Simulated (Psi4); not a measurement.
Psi4 1.11, HF/def2-tzvp, scf_type pk: Ca(Cl)(Br) ([Cl][Ca][Br]), 3 atoms. The geometry is a generated start, not checked to be a minimum at this level.

| Item | Value |
|---|---|
| task | energy |
| method | scf |
| basis | def2-tzvp |
| memory | 7 GB |
| e_convergence | 1e-08 |
| d_convergence | 1e-07 |
| guess | auto, which took SAD (default) |
| diis_max_vecs | 10 (default) |
| scf_initial_accelerator | adiis (default) |
| basis functions | 121 |

```xyz
3

Ca     0.1022    -0.0184    -0.0084
Cl     1.5169     0.8234    -1.6924
Br    -1.6192    -0.8050     1.7008
```
Charge 0, spin multiplicity 1.

The reference run uses exact four-centre integrals (scf_type = pk). One run each, on a shared machine, so no times are given.

Settings tried, all else as in the reference:
- scf_type = direct, screening = density, ints_tolerance = 1e-07
- scf_type = direct, screening = density, ints_tolerance = 1e-09
- scf_type = direct, screening = csam (default), ints_tolerance = 1e-05
- scf_type = direct, screening = csam (default), ints_tolerance = 1e-09
- scf_type = direct, screening = density, ints_tolerance = 1e-05
- scf_type = direct, screening = csam (default), ints_tolerance = 1e-07

### Question
Which of these stay within 1.0 meV/atom in energy of the reference run?

### Answer
Within it: scf_type = direct, screening = csam (default), ints_tolerance = 1e-09; scf_type = direct, screening = density, ints_tolerance = 1e-09; scf_type = direct, screening = density, ints_tolerance = 1e-07; scf_type = direct, screening = csam (default), ints_tolerance = 1e-07; scf_type = direct, screening = density, ints_tolerance = 1e-05. Outside: scf_type = direct, screening = csam (default), ints_tolerance = 1e-05.

| setting | energy against the reference |
|---|---|
| scf_type = direct, screening = csam (default), ints_tolerance = 1e-09 | under 0.001 meV/atom |
| scf_type = direct, screening = density, ints_tolerance = 1e-09 | under 0.001 meV/atom |
| scf_type = direct, screening = density, ints_tolerance = 1e-07 | +0.0035 meV/atom |
| scf_type = direct, screening = csam (default), ints_tolerance = 1e-07 | +0.0061 meV/atom |
| scf_type = direct, screening = density, ints_tolerance = 1e-05 | −0.19 meV/atom |
| scf_type = direct, screening = csam (default), ints_tolerance = 1e-05 | −1.7 meV/atom |

Total energies are compared; such shifts often cancel in part in energy differences. The tolerance is a choice made for this comparison.
